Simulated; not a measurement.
## Bader charge of Sn (e)

Cell A: Sn (white tin, I4₁/amd), 2 atoms in the cell, k-point mesh 22×22×22 on the run's own vectors. Conventional cell: a = 5.8627 Å, b = 5.8627 Å, c = 3.1682 Å, α = 90.00°, β = 90.00°, γ = 90.00°.

Cell B: SnO (P4/nmm), 4 atoms in the cell; metallic (partly filled levels) with PBE, k-point mesh 10×10×8 on the run's own vectors. Conventional cell: a = b = 3.8360 Å, c = 4.7584 Å, α = β = γ = 90.00°.

Plane-wave PAW calculations with the program, its PAW set soft_1, cutoff 420 eV, 500 eV for r2SCAN. The structures are at rest with PBE+D3(BJ); other levels are single points on them. Neutral cells; Fermi-Dirac smearing of at most 0.10 eV in the solids, energies taken to zero width. The lattices are those relaxed with PBE+D3(BJ), so at other levels the solids can be strained, which adds to the spread. The runs are scalar-relativistic, without spin-orbit coupling. A dispersion term ran beside these levels; it doesn't touch the electrons. Electrons of density maxima off the nuclei are shared among the atoms. Mean over the atoms, with the range where they differ; positive means electrons lost.

```tsv
cell	PBE	r2SCAN
A	0.00	0.00
B	1.27	…
```

Q: Fill in the missing entries.

A: 
- B, r2SCAN: 1.33
